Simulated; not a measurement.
Surface energy of the (10-10) surface of 4H silicon carbide in its 1x1 cell (cut with top plane C + Si, bottom plane C + Si), relaxed from an ideal cut (the real face may reconstruct), outermost plane spacing 0.89 Å in the ideal cut, worked from total energies, which count from the potentials' own zero.

Computed with PBE (plane waves to 420 eV, PAW).

Model: 40-atom slab, C20Si20, 12.5 Å thick at the start, 8x3x1 mesh, Fermi-Dirac 0.025 eV, dipole correction, all atoms relaxed; symmetry of the start imposed; no spin, no spin-orbit, no U.

```json
[
 {"quantity": "slab, C20Si20", "value": "-17732.0323 eV"},
 {"quantity": "bulk cell, C4Si4, on the slab's in-plane mesh", "value": "-3548.6455 eV"},
 {"quantity": "area of one face", "value": "31.341 Å²"}
]
```

Problem. What surface energy follows, as the mean over the slab's two faces?

Solution. the slab holds N = 5 bulk cells, so E(slab) − N·E(bulk) = 11.195 eV. Divided by 2A = 62.68 Å² this is 178.6 meV/Å², and with 1 eV/Å² = 16.02 J/m², γ = 2.86 J/m².
